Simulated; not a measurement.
Structure of liquid or glassy (it is in mid-quench) silicon nitride (Si30N40) (periodic cell): The frame is taken from the quench, at a set temperature of 2392 K (mean kinetic temperature of the ramp that ends there 2480 K), run with the CHGNet potential and a short-range wall. N atoms were pushed apart under 1.9 Å during the dynamics, to hinder bonds among them. The volume is set by the preparation, not predicted. It is a model cell: composition and starting density were chosen by hand, and all elements were melted together. Levels lie close to the Fermi energy in this frame, and no moments were tried. The stretch lasted under a few ps.

```
CELL_PARAMETERS angstrom
      9.45493     0.00000     0.00000
      0.00000     9.45493     0.00000
      0.00000     0.00000     9.45493
ATOMIC_POSITIONS crystal
  Si 0.51287 0.00983 0.54404
  Si 0.13905 0.51833 0.38181
  Si 0.03111 0.02996 0.24872
  Si 0.19959 0.04423 0.56009
  Si 0.32813 0.11669 0.29701
  Si 0.75667 0.74631 0.01995
  Si 0.82348 0.80996 0.44763
  Si 0.03884 0.81204 0.01660
  Si 0.36686 0.30452 0.59020
  Si 0.58828 0.26112 0.25841
  Si 0.45202 0.01527 0.86528
  Si 0.33310 0.73034 0.31893
  Si 0.01037 0.36863 0.16954
  Si 0.40623 0.28574 0.99687
  Si 0.47636 0.83662 0.10200
  Si 0.19336 0.79707 0.55432
  Si 0.21006 0.55238 0.81349
  Si 0.71862 0.45089 0.02600
  Si 0.15872 0.14087 0.00837
  Si 0.96244 0.32499 0.78213
  Si 0.23458 0.58625 0.08154
  Si 0.63088 0.48248 0.76667
  Si 0.89728 0.59819 0.23982
  Si 0.62218 0.94267 0.26204
  Si 0.92798 0.90843 0.71789
  Si 0.84153 0.14374 0.36690
  Si 0.63268 0.55504 0.41360
  Si 0.88940 0.56612 0.61093
  Si 0.36852 0.54678 0.56848
  Si 0.68872 0.14638 0.85496
  N  0.87298 0.95662 0.35109
  N  0.35561 0.91382 0.59795
  N  0.27489 0.44006 0.47041
  N  0.17968 0.71302 0.40007
  N  0.35993 0.24446 0.18782
  N  0.05557 0.25857 0.95018
  N  0.07191 0.95453 0.62716
  N  0.64945 0.81673 0.15168
  N  0.47939 0.42990 0.65914
  N  0.36266 0.68293 0.15916
  N  0.29952 0.11293 0.89883
  N  0.23383 0.65450 0.66067
  N  0.46551 0.64550 0.45850
  N  0.64241 0.91599 0.46521
  N  0.58061 0.36112 0.07335
  N  0.96642 0.50244 0.38257
  N  0.32687 0.48113 0.93205
  N  0.95977 0.22187 0.27410
  N  0.67978 0.59974 0.92496
  N  0.18800 0.04580 0.38301
  N  0.76168 0.32396 0.85676
  N  0.49721 0.86961 0.93042
  N  0.89689 0.86392 0.90510
  N  0.66645 0.40630 0.31560
  N  0.10154 0.96489 0.08443
  N  0.45405 0.17720 0.45790
  N  0.74215 0.66977 0.35231
  N  0.00751 0.45605 0.68172
  N  0.15926 0.68394 0.95255
  N  0.56026 0.08761 0.73527
  N  0.21623 0.20339 0.61357
  N  0.87258 0.19462 0.70839
  N  0.66464 0.12086 0.21874
  N  0.90769 0.74204 0.13627
  N  0.44149 0.93613 0.25441
  N  0.72252 0.54421 0.61674
  N  0.87286 0.45600 0.10620
  N  0.88043 0.75205 0.60687
  N  0.15479 0.46380 0.19710
  N  0.80590 0.07850 0.75554
```

The numbers are results of PBE, scalar-relativistic without spin-orbit coupling (plane waves to 420 eV, PAW), not measurements. Sampling: the zone centre alone; Fermi-Dirac width 0.1 eV; no spin polarisation. One k-point is coarse where levels lie close to the Fermi energy, as here: forces can move by some tenths of an eV/Å on a denser mesh.

Q: What static pressure (without the ions' kinetic part) does the frame have on this sampling and cutoff?

A: -0.10 GPa

Q: Which atoms bear the largest forces, and how large is the r.m.s. force component?

A: N70 (9.17 eV/Å along [0.84, -0.31, -0.44]), Si24 (8.24 eV/Å along [0.31, 0.58, 0.76]), Si12 (7.07 eV/Å along [0.77, 0.23, 0.59]), Si9 (7.01 eV/Å along [-0.44, -0.74, -0.50]), N63 (6.64 eV/Å along [0.51, -0.86, 0.07]), Si26 (6.48 eV/Å along [-0.93, -0.05, 0.36]), Si10 (6.25 eV/Å along [-0.63, 0.77, -0.06]), N57 (5.92 eV/Å along [0.90, 0.35, -0.27]). The r.m.s. component is 2.46 eV/Å.
